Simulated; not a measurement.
Band offset of BeS/BeSe (001) on BeS by the potential line-up, from a (001) superlattice of 6 double layers of BeS and 6 of BeSe (both in the zinc blende type), in-plane lattice that of BeS; the cell holds Be12S6Se6. The bulk edges of BeSe are also for BeSe compressed in-plane to the lattice of BeS and relaxed along [001], not for free BeSe. Offsets are the edge of BeSe less that of BeS.

Values marked by level come from PBE (plane waves to 420 eV, PAW); HSE06 (plane waves to 420 eV, PAW). Geometries and values that name no level are of the first. Scalar-relativistic, without spin–orbit coupling; PBE gaps are too small against experiment. Its k-point mesh 7×7×1, Fermi–Dirac width 0.01 eV. HSE06 ran on meshes of its own (5×5×1, 6×6×4); its edges and gaps are taken over the mesh and over extra points off it, mostly where PBE has its edges.

```tsv
quantity (eV)	BeS	BeSe
valence edge over the bulk's mean potential (HSE06)	2.047	2.131
conduction edge over the same (HSE06)	6.145	4.974
```

In the superlattice the mean electrostatic potential energy in BeSe lies +1.061 eV against that in BeS (PBE).

Problem. Work out the offsets and the type of alignment.

Solution. Valence: 2.131 − (2.047) + (+1.061) = +1.15 eV. Conduction: 4.974 − (6.145) + (+1.061) = -0.11 eV. With HSE06 edges on the PBE line-up, the strained junction is type I (straddling), though only narrowly so at the conduction edge.
